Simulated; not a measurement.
```
CELL_PARAMETERS angstrom
      7.58613    -0.00041     0.06539
     -0.00023     5.36402     0.06858
     -0.57730     1.88389    30.71605
ATOMIC_POSITIONS crystal
  C  0.50424 0.32366 0.03403
  C  0.85749 0.02293 0.03489
  C  0.18639 0.67667 0.03974
  C  0.18484 0.15480 0.08679
  C  0.52327 0.81550 0.08336
  C  0.84801 0.48889 0.08431
  C  0.19173 0.63654 0.13709
  C  0.52274 0.29824 0.13504
  C  0.85602 0.96940 0.13585
  C  0.85814 0.44611 0.18602
  C  0.19186 0.11273 0.18694
  C  0.52520 0.77797 0.18580
  C  0.86056 0.92511 0.23661
  C  0.19402 0.59092 0.23750
  C  0.52719 0.25728 0.23655
  C  0.52927 0.73623 0.28713
  C  0.86243 0.40412 0.28663
  C  0.19614 0.06873 0.28785
  C  0.53091 0.21428 0.33777
  C  0.86461 0.88363 0.33722
  C  0.19814 0.54586 0.33819
  C  0.19963 0.02129 0.38937
  C  0.53314 0.69463 0.38837
  C  0.86825 0.36651 0.38703
  C  0.20466 0.49394 0.43961
  C  0.52802 0.16856 0.43975
  C  0.86569 0.84765 0.43740
  C  0.86997 0.33402 0.48418
  C  0.18843 0.95247 0.49161
  C  0.54193 0.65955 0.49025
  Si 0.27342 0.82727 0.08589
  Si 0.59741 0.48050 0.08272
  Si 0.93928 0.16091 0.08590
  Si 0.25896 0.35811 0.03868
  Si 0.61421 0.01148 0.03519
  Si 0.95863 0.71459 0.04501
  Si 0.94218 0.11300 0.18646
  Si 0.27522 0.77920 0.18719
  Si 0.60781 0.44420 0.18570
  Si 0.94124 0.63706 0.13652
  Si 0.27285 0.30267 0.13671
  Si 0.60651 0.96464 0.13509
  Si 0.61272 0.40308 0.28706
  Si 0.94602 0.07080 0.28709
  Si 0.27926 0.73519 0.28789
  Si 0.61064 0.92392 0.23653
  Si 0.94417 0.59213 0.23667
  Si 0.27713 0.25755 0.23739
  Si 0.28345 0.68767 0.38893
  Si 0.61775 0.36286 0.38754
  Si 0.94964 0.03241 0.38745
  Si 0.28056 0.21176 0.33882
  Si 0.61509 0.88138 0.33770
  Si 0.94811 0.55039 0.33704
  Si 0.94951 0.01553 0.48496
  Si 0.29710 0.64037 0.48854
  Si 0.64180 0.36395 0.47821
  Si 0.95519 0.51998 0.43788
  Si 0.27761 0.15550 0.44244
  Si 0.62021 0.84317 0.43886
  Zr 0.11394 0.75876 0.56265
  Zr 0.64743 0.72814 0.56176
  Zr 0.87693 0.25455 0.62184
  Zr 0.36067 0.22393 0.60727
  O  0.88796 0.52613 0.57517
  O  0.25881 0.47868 0.53809
  O  0.86937 0.92031 0.53483
  O  0.39109 0.91122 0.57549
  O  0.16799 0.48144 0.62204
  O  0.58875 0.42281 0.60403
  O  0.08839 0.99193 0.61719
  O  0.70212 0.94264 0.61527
  Zr 0.16679 0.72603 0.67440
  Zr 0.66281 0.77228 0.67937
  Zr 0.91945 0.25031 0.73641
  Zr 0.42665 0.26325 0.72801
  O  0.89360 0.56567 0.67156
  O  0.42081 0.58488 0.68137
  O  0.83229 0.08939 0.68333
  O  0.38376 0.07130 0.67006
  O  0.16051 0.42130 0.72741
  O  0.67204 0.44390 0.73556
  O  0.10304 0.90728 0.72953
  O  0.60288 0.93257 0.73711
  Zr 0.17472 0.73333 0.78970
  Zr 0.67043 0.70364 0.79221
  Zr 0.92960 0.23926 0.84752
  Zr 0.41361 0.21857 0.84086
  O  0.92372 0.53185 0.79143
  O  0.41237 0.54158 0.78561
  O  0.87318 0.03064 0.79327
  O  0.34097 0.06243 0.78518
  O  0.17900 0.43347 0.84327
  O  0.66437 0.37789 0.84227
  O  0.13452 0.93579 0.84834
  O  0.57156 0.86538 0.84568
  Zr 0.13969 0.71166 0.90419
  Zr 0.61073 0.78798 0.91322
  Zr 0.92998 0.16127 0.96232
  Zr 0.45267 0.28520 0.96223
  O  0.98229 0.41573 0.90850
  O  0.37900 0.56732 0.91626
  O  0.83593 0.99069 0.90108
  O  0.41108 0.07015 0.90711
  O  0.18304 0.28570 0.98762
  O  0.68759 0.45565 0.94801
  O  0.07188 0.86422 0.95682
  O  0.59740 0.94736 0.97879
```

The first 60 atoms are the substrate (SiC-3C), the rest the film (ZrO2-t).

Level of theory: PBE (plane waves to 420 eV, PAW). Spin–orbit coupling is left out; PBE gaps are too small against experiment. Its k-point mesh 3×4×1, Fermi–Dirac width 0.05 eV.

Describe the bonding at the interfaces and give the slope of the mean potential energy in the substrate.

A periodic stack without vacuum, tetragonal ZrO2 (1 0 0) on 3C silicon carbide (1 1 0) (film strained to the substrate, faces as cut): substrate slab C30Si30, film Zr16O32, surface cells [[-1, 2], [-1, -1]] and [[2, 0], [0, 1]], film strained by +1.5 and +4.8 %, faces CSi/CSi and OZr/OZr as cut (like faces can put a slab off its formula).
interface area: 40.7 Å²
period: 30.69 Å
gaps between the outermost planes at the two interfaces: 1.33 and 1.42 Å
Si–Zr contacts across the interfaces within 1.22 times the sum of covalent radii: 7, mean 3.07 Å
C–Zr contacts across the interfaces within 1.22 times the sum of covalent radii: 4, mean 2.36 Å
O–Si contacts across the interfaces within 1.22 times the sum of covalent radii: 4, mean 1.74 Å
spin-polarised check at this geometry: falls back to no moment
slope of the mean potential energy in the substrate: +2.1 MV/cm × e
